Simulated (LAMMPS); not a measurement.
Symmetric tilt boundaries about [1-10] in CoAl (CsCl type) at 0 K, each the lowest of many starting structures.

Model: classical force field (static), pair style eam/alloy, file CoAl.eam.alloy, run in LAMMPS.

| rotation (°) | energy | Σ | excess volume | plane |
|---|---|---|---|---|
| 38.9 | 1.16 J/m² | 9 | 0.28 Å | (114) |
| 70.5 | 0.477 J/m² | 3 | 0.12 Å | (112) |
| 109 | 0.962 J/m² | 3 | 0.29 Å | (111) |
